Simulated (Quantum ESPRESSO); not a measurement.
Habitual settings against a tight run: ZnCoF6 (R-3, 8 atoms in the cell)

Self-consistent single point.

```
CELL_PARAMETERS angstrom
      2.37816    -1.37303     4.21798
      0.00000     2.74606     4.21798
     -2.37816    -1.37303     4.21798
ATOMIC_POSITIONS crystal
  Zn 0.50000 0.50000 0.50000
  Co 0.00000 0.00000 0.00000
  F  0.37206 0.77048 0.09479
  F  0.62794 0.22952 0.90521
  F  0.09479 0.37206 0.77048
  F  0.90521 0.62794 0.22952
  F  0.77048 0.09479 0.37206
  F  0.22952 0.90521 0.62794
```
Moments meant for the start (each program seeds them in its own way; μB, in the order of the atoms Zn Co F F F F F F): 0.0 3.0 0.0 0.0 0.0 0.0 0.0 0.0.

Computed with PBEsol+U, PSlibrary ultrasoft (PBE) pseudopotentials (plane waves; Quantum ESPRESSO).

Base settings: ecutwfc = 55 Ry; ecutrho = 330 Ry; occupations = smearing; smearing = fermi-dirac; degauss = 0.000734986 Ry; nspin = 2; input_dft = pbesol; K_POINTS = automatic 5 5 5 0 0 0; HUBBARD = ortho-atomic; U Co-3d 3.32 eV; conv_thr = 1e-10 Ry; mixing_beta = 0.5.

Tight run (finer mesh or higher cutoff; not a proven limit): ecutwfc: 55 Ry → 77 Ry; ecutrho: 330 Ry → 462 Ry; conv_thr: 1e-10 Ry → 7.3e-11 Ry; K_POINTS: automatic 5 5 5 0 0 0 → automatic 7 7 7 0 0 0. It gave top of the valence band (on the code's own zero) 4.29 eV; gap on the k-point mesh 0.15 eV; pressure 26.35 GPa; largest force (vector length) 2.585 eV/Å; size of the cell's spin moment 5.00 μB; site moments (μB, in the program's spheres or projections) Zn 0.08, Co 3.25, F 0.21, F 0.21, F 0.21, F 0.21, F 0.21, F 0.21.

Quick runs, as changes from the base:
- A: the base itself
- B: ecutwfc: 55 Ry → 44 Ry; ecutrho: 330 Ry → 264 Ry; K_POINTS: automatic 5 5 5 0 0 0 → automatic 2 2 2 1 1 1
- C: ecutwfc: 55 Ry → 33 Ry; ecutrho: 330 Ry → 198 Ry; input_dft: pbesol → default; conv_thr: 1e-10 Ry → 7.3e-06 Ry; pseudopotentials: {Zn: Zn.pbe-dn-rrkjus_psl.1.0.0.UPF, Co: Co.pbe-n-rrkjus_psl.1.0.0.UPF, F: F.pbe-n-rrkjus_psl.1.0.0.UPF} → {Zn: Zn.pz-dn-rrkjus_psl.1.0.0.UPF, Co: Co.pz-n-rrkjus_psl.1.0.0.UPF, F: F.pz-n-rrkjus_psl.1.0.0.UPF}; K_POINTS: automatic 5 5 5 0 0 0 → automatic 1 1 1 0 0 0 [LDA (PZ)+U]

Dashes: energy of C, another energy zero; pressure of C, not trusted under this conv_thr with d or f elements.

† marks runs with another functional, U, potentials or spin treatment: their distance from the tight run is not a convergence error alone.

The count of work is k-points × plane waves × bands × iterations; it is no time. 

The starting cell comes from a database of computed structures (which also holds hypothetical and non-ambient phases and stackings), without a prior relaxation at this level. Its lattice was rescaled by a random factor within 2.5 % of one. With one magnetic atom in the cell only a parallel order is possible. With U several self-consistent states can exist: the runs shown all have high-spin Co (5 μB per cell), and no low-spin state was compared, which may lie lower at these short Co–F bonds. In the base run, with a pressure of about 25 GPa the cell is away from its equilibrium volume at this level. In the base run, forces exceed 1 eV/Å.

```csv
run,energy less tight (meV/atom),pressure less tight (GPa),largest miss in a force vector (eV/Å),count of work / tight
A,20.2,-0.92,0.005,0.23
B,38.1,-0.37,0.018,0.013
C†,–,–,0.288,0.0028
```

Among the runs at the tight run's level, the energy misses run from 20.2 to 38.1 meV/atom.

Left out of this page: 2 runs of the series outside the window shown, repeating another row's setting, or not comparable; 1 run of the series failed or unconverged.
